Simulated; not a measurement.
Start of a relaxation of Cd(S,Se) alloy cell Cd8S5Se3 (wurtzite start), prepared with a machine-learned potential:

```
CELL_PARAMETERS angstrom
      8.55171    -0.00029    -0.00092
     -0.00025     7.40715    -0.00139
     -0.00075    -0.00131     6.98000
ATOMIC_POSITIONS crystal
  Cd 0.99947 0.33111 0.01320
  Cd 0.50179 0.34670 0.01247
  Cd 0.25983 0.83019 0.01040
  Cd 0.73965 0.82579 0.01056
  Cd 0.24742 0.16412 0.48648
  Cd 0.74747 0.16714 0.48497
  Cd 0.50178 0.66668 0.50007
  Cd 0.00066 0.66733 0.48970
  S  0.99849 0.33380 0.37850
  S  0.49745 0.33540 0.37918
  S  0.25251 0.83071 0.37739
  S  0.74962 0.83197 0.37722
  Se 0.25293 0.16758 0.87142
  Se 0.74695 0.16404 0.87154
  S  0.49922 0.66666 0.87079
  Se 0.00112 0.66878 0.87469
```

Calculation: PBE (plane waves to 420 eV, PAW). Scalar-relativistic, without spin–orbit coupling. Its k-point mesh 3×4×4, Fermi–Dirac width 0.01 eV.

Held fixed: nothing of the cell; free forces relaxed under 0.03 eV/Å.

### Question
What does it relax into, and how much energy is released?

### Answer
The energy falls by 0.027 eV, and the end has space group Pm.

```
CELL_PARAMETERS angstrom
      8.53078     0.00044    -0.00043
      0.00038     7.38479    -0.00051
     -0.00035    -0.00049     6.95345
ATOMIC_POSITIONS crystal
  Cd 0.99992 0.33028 0.00728
  Cd 0.49995 0.34531 0.00809
  Cd 0.25696 0.82865 0.00826
  Cd 0.74240 0.82869 0.00826
  Cd 0.25050 0.16621 0.48779
  Cd 0.74877 0.16633 0.48772
  Cd 0.49989 0.66691 0.50458
  Cd 0.99983 0.66664 0.48855
  S  0.99969 0.33235 0.37649
  S  0.49966 0.33736 0.37764
  S  0.25220 0.83139 0.37807
  S  0.74738 0.83144 0.37806
  Se 0.25338 0.16562 0.87363
  Se 0.74641 0.16565 0.87357
  S  0.49973 0.66761 0.87597
  Se 0.99970 0.66756 0.87464
```
